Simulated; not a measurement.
Si (diamond structure), cut as (100) film, 6 layers, dihydride; geometry relaxed with PBE. The relaxation kept the symmetry of its start, so a lower minimum of less symmetry isn't excluded. The in-plane lattice is held at the bulk value. With PBE the gap on the k-mesh of the run is 1.56 eV. k-points: Γ-centred 7×7×1 mesh; occupations: Fermi-Dirac, 0.020 eV; spin polarisation not allowed. No spin-orbit coupling.

### Question
What gap does HSE06 give on the same geometry and mesh?

### Answer
2.20 eV, wider by 0.64 eV.
